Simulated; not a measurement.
Cl on the O site (Cl_O) in rock-salt CaO (start: the O site; 64-site cell, 2×2×2 shifted sampling), Ca-rich (Δμ(O) = -5.89 eV, Δμ(Cl) = -3.67 eV, bounded by CaCl2 (Pbcn); only phases computed here count, gases as isolated molecules at 0 K). Calculation: PBE, PAW (plane waves to 420 eV). In charge state +1 (not spin-polarised) the formation energy is -1.59 eV with the Fermi level at the valence-band maximum; take the Fermi level 2.00 eV above it, where this charge is the stable one. The crystal has 3.55 × 10^22 O sites per cm³.

Q: Estimate the equilibrium concentration at 1100 K in the dilute limit, leaving out vibrational entropy and degeneracy.

A: E_f = -1.59 + (+1)(2.0) = 0.41 eV; kT = 0.0948 eV; c = N exp(−E_f / kT) = 3.55 × 10^22 × exp(−4.3) ≈ 5 × 10^20 cm^-3. An error of 0.2 eV in E_f moves this by a factor of 8.
